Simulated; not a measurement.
A set of related cells and their work function (top / bottom face where they differ).

Cell A: a slab of Ru (hcp, P6₃/mmc) cut along (0001), 30 atoms, hexagonal cell of 5.44 Å (25.7 Å²), symmetry P-6m2 within 0.02 Å, 16.7 Å thick under 16 Å of vacuum, in-plane vectors held at the crystal's; planes from bottom to top: Cl | Ru4 × 7 | Cl; added, foreign or displaced atoms, above the top plane and below the bottom plane: two times Cl bound to 3 Ru at 2.49 Å; spin state with PBE: run without spin, k-point mesh 10×10×1.
```
CELL_PARAMETERS angstrom
      5.44359     0.00000     0.00000
      2.72180     4.71429     0.00000
      0.00000     0.00000    32.48300
ATOMIC_POSITIONS crystal
  Ru 0.00000 0.00000 0.30484
  Ru 0.49811 0.00378 0.30362
  Ru 0.00378 0.49811 0.30362
  Ru 0.49811 0.49811 0.30362
  Ru 0.83309 0.33382 0.36713
  Ru 0.33333 0.33333 0.36797
  Ru 0.83309 0.83309 0.36713
  Ru 0.33382 0.83309 0.36713
  Ru 0.00000 0.00000 0.43415
  Ru 0.50084 0.99833 0.43356
  Ru 0.99833 0.50084 0.43356
  Ru 0.50084 0.50084 0.43356
  Ru 0.83296 0.33408 0.50000
  Ru 0.33333 0.33333 0.50000
  Ru 0.83296 0.83296 0.50000
  Ru 0.33408 0.83296 0.50000
  Ru 0.00000 0.00000 0.56585
  Ru 0.50084 0.99833 0.56644
  Ru 0.99833 0.50084 0.56644
  Ru 0.50084 0.50084 0.56644
  Ru 0.83309 0.33382 0.63287
  Ru 0.33333 0.33333 0.63203
  Ru 0.83309 0.83309 0.63287
  Ru 0.33382 0.83309 0.63287
  Ru 0.00000 0.00000 0.69516
  Ru 0.49811 0.00378 0.69638
  Ru 0.00378 0.49811 0.69638
  Ru 0.49811 0.49811 0.69638
  Cl 0.33333 0.33333 0.75635
  Cl 0.33333 0.33333 0.24365
```

Cell B: a slab of Ru (hcp, P6₃/mmc) cut along (0001), 16 atoms, oblique cell of 5.44 × 2.72 Å (12.8 Å²), symmetry Pmm2 within 0.02 Å, 16.7 Å thick under 16 Å of vacuum, in-plane vectors held at the crystal's; planes from bottom to top: Cl | Ru2 × 7 | Cl; added, foreign or displaced atoms, above the top plane and below the bottom plane: two times Cl bound to 3 Ru at 2.43–2.55 Å; spin state with PBE: run without spin, k-point mesh 10×20×1.
```
Ru7Cl
1.0
    5.44359     0.00000     0.00000
    1.36090     2.35714     0.00000
    0.00000     0.00000    32.48300
Ru Cl
14 2
Direct
  0.00598   0.99402   0.30444
  0.50548   0.99452   0.30321
  0.83551   0.66449   0.36733
  0.33885   0.66115   0.36772
  0.00154   0.99846   0.43383
  0.50466   0.99534   0.43349
  0.83635   0.66365   0.50000
  0.33719   0.66281   0.50000
  0.00154   0.99846   0.56617
  0.50466   0.99534   0.56651
  0.83551   0.66449   0.63267
  0.33885   0.66115   0.63228
  0.00598   0.99402   0.69556
  0.50548   0.99452   0.69679
  0.30455   0.69545   0.75655
  0.30455   0.69545   0.24345
```

Cell C: a slab of Ru (hcp, P6₃/mmc) cut along (0001), 9 atoms, hexagonal cell of 2.72 Å (6.4 Å²), symmetry P-6m2 within 0.02 Å, 16.8 Å thick under 16 Å of vacuum, in-plane vectors held at the crystal's; planes from bottom to top: Cl | Ru × 7 | Cl; added, foreign or displaced atoms, above the top plane and below the bottom plane: two times Cl bound to 3 Ru at 2.55 Å; spin state with PBE: run without spin, k-point mesh 20×20×1.
```
Ru7Cl2
1.0
    2.72180     0.00000     0.00000
    1.36090     2.35714     0.00000
    0.00000     0.00000    32.48300
Ru Cl
7 2
Cartesian
  0.00000   0.00000   9.84483
  2.72180   1.57143  11.95023
  0.00000   0.00000  14.08446
  2.72180   1.57143  16.24150
  0.00000   0.00000  18.39854
  2.72180   1.57143  20.53277
  0.00000   0.00000  22.63817
  2.72180   1.57143  24.64874
  2.72180   1.57143   7.83426
```

Computed with an electronic-structure code (plane waves, PAW), its PAW set soft_1, cutoff 420 eV, 500 eV for r2SCAN. The structures are at rest with PBE, within the held lattices; other levels are single points on them. Neutral cells; Fermi-Dirac smearing of at most 0.10 eV in the solids, energies taken to zero width. The lattices are those relaxed with PBE, so at other levels the solids can be strained, which adds to the spread. Larger cells are relaxed from a start prepared with the learned potential CHGNet till forces fall under 0.03 eV/Å, which some starts already meet. The structures are the rest points that the relaxations reached, not proven lowest. No Hubbard U is applied. No correction for cell size. The runs are scalar-relativistic, without spin-orbit coupling. A dispersion term ran beside these levels; it doesn't touch the electrons. Vacuum level less Fermi level; the slabs are metallic.

Problem. Predict the work function (top / bottom face where they differ) (eV) of each cell with r2SCAN.

Solution. 
| system | r2SCAN |
|---|---|
| A | 4.89 |
| B | 5.05 |
| C | 5.01 |

With r2SCAN the top face's value is lowest for A and highest for B.

Problem. And at the other levels?

Solution. 
```csv
cell,PBE
A,4.80
B,4.90
C,4.83
```

With PBE the top face's value is lowest for A and highest for B.

The program is a first-principles code.
